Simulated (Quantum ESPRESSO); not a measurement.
Output of a Quantum ESPRESSO run (abridged):

```
     G-vector sticks info
     --------------------
     sticks:   dense  smooth     PW     G-vecs:    dense   smooth      PW
     Sum         553     435    147                 8601     6115    1155

     bravais-lattice index     =            7
     lattice parameter (alat)  =       6.1595  a.u.
     unit-cell volume          =     178.7292 (a.u.)^3
     number of atoms/cell      =            1
     number of atomic types    =            1
     number of electrons       =        13.00
     number of Kohn-Sham states=           11
     kinetic-energy cutoff     =      40.0000  Ry
     charge density cutoff     =     200.0000  Ry
     scf convergence threshold =      1.0E-11
     mixing beta               =       0.7000
     number of iterations used =            8  plain     mixing
     Exchange-correlation=  SLA  PW   PBX  PBC
                           (   1   4   3   4   0   0   0)

     crystal axes: (cart. coord. in units of alat)
               a(1) = (   0.500000  -0.500000   0.764818 )
               a(2) = (   0.500000   0.500000   0.764818 )
               a(3) = (  -0.500000  -0.500000   0.764818 )

     reciprocal axes: (cart. coord. in units 2 pi/alat)
               b(1) = (  1.000000 -1.000000  0.000000 )
               b(2) = (  0.000000  1.000000  0.653751 )
               b(3) = ( -1.000000  0.000000  0.653751 )

     ./in_pbe_v1.4.uspp.F.UPF
     Pseudo is Ultrasoft + core correction, Zval = 13.0
     Using radial grid of  889 points,  6 beta functions with:
     Q(r) pseudized with  6 coefficients,  rinner =    1.400   1.400   1.400
                                                       1.400   1.400

     atomic species   valence    mass     pseudopotential
     In               13.00   114.81800     In( 1.00)

     16 Sym. Ops., with inversion, found

   Cartesian axes

     site n.     atom                  positions (alat units)
         1        In     tau(   1) = (   0.0000000   0.0000000   0.0000000  )

     number of k points=   550  Fermi-Dirac smearing, width (Ry)=  0.0100

     Number of k-points >= 100: set verbosity='high' to print them.

     Dense  grid:     8601 G-vectors     FFT dimensions: (  30,  30,  30)

     Smooth grid:     6115 G-vectors     FFT dimensions: (  25,  25,  25)

     Initial potential from superposition of free atoms

     starting charge      11.5000, renormalised to      13.0000

     Self-consistent Calculation

     iteration #  1     ecut=    40.00 Ry     beta= 0.70
     Davidson diagonalization with overlap
     ethr =  1.00E-02,  avg # of iterations =  5.3

     total energy              =    -131.43503226 Ry
     estimated scf accuracy    <       4.25155101 Ry

     iteration #  2     ecut=    40.00 Ry     beta= 0.70
     Davidson diagonalization with overlap
     ethr =  1.00E-02,  avg # of iterations =  2.4

     total energy              =    -132.84068018 Ry
     estimated scf accuracy    <       2.38237023 Ry

     iteration #  3     ecut=    40.00 Ry     beta= 0.70
     Davidson diagonalization with overlap
     ethr =  1.00E-02,  avg # of iterations =  2.0

     total energy              =    -133.47648768 Ry
     estimated scf accuracy    <       0.00433009 Ry

   [... 5 blocks of this kind left out ...]

     iteration #  9     ecut=    40.00 Ry     beta= 0.70
     Davidson diagonalization with overlap
     ethr =  1.53E-11,  avg # of iterations =  2.4

     total energy              =    -133.47646325 Ry
     estimated scf accuracy    <          1.0E-10 Ry

     iteration # 10     ecut=    40.00 Ry     beta= 0.70
     Davidson diagonalization with overlap
     ethr =  7.92E-13,  avg # of iterations =  2.7

     End of self-consistent calculation

     Number of k-points >= 100: set verbosity='high' to print the bands.

     the Fermi energy is    10.0833 ev

!    total energy              =    -133.47646325 Ry
     estimated scf accuracy    <          5.7E-13 Ry
     smearing contrib. (-TS)   =      -0.00204308 Ry
     internal energy E=F+TS    =    -133.47442017 Ry

     The total energy is F=E-TS. E is the sum of the following terms:
     one-electron contribution =     -39.94154241 Ry
     hartree contribution      =      30.88098322 Ry
     xc contribution           =     -37.77120194 Ry
     ewald contribution        =     -86.64265904 Ry

     convergence has been achieved in  10 iterations

     Forces acting on atoms (cartesian axes, Ry/au):

     atom    1 type  1   force =     0.00000000    0.00000000    0.00000000

     Total force =     0.000000     Total SCF correction =     0.000000

          total   stress  (Ry/bohr**3)                   (kbar)     P=        4.10
   0.00003224   0.00000000   0.00000000            4.74        0.00        0.00
  -0.00000000   0.00003224  -0.00000000           -0.00        4.74       -0.00
   0.00000000  -0.00000000   0.00001908            0.00       -0.00        2.81

   JOB DONE.
```

Problem. Reconstruct the input of this run.

Solution. Other spellings and defaults could give the same log, and not every line can be read from it. The input that was run (DFT, PBE, plane waves, GBRV 1.5 ultrasoft (PBE) pseudopotentials):

```fortran
&CONTROL
 calculation = 'scf'
 prefix = 'scf'
 outdir = './work'
 pseudo_dir = './'
 tprnfor = .true.
 tstress = .true.
/
&SYSTEM
 ibrav = 7
 celldm(1) = 6.15950561
 celldm(3) = 1.5296351861
 nat = 1
 ntyp = 1
 ecutwfc = 40
 ecutrho = 200
 occupations = 'smearing'
 smearing = 'fd'
 degauss = 0.0099958
/
&ELECTRONS
 conv_thr = 1.0e-11
/
ATOMIC_SPECIES
In   114.8180  in_pbe_v1.4.uspp.F.UPF
ATOMIC_POSITIONS {crystal}
In    0.00000000    0.00000000    0.00000000
K_POINTS {automatic}
19 19 19  0 0 0
```

The starting cell comes from a database of computed structures (which also holds hypothetical and non-ambient phases and stackings), without a prior relaxation at this level.
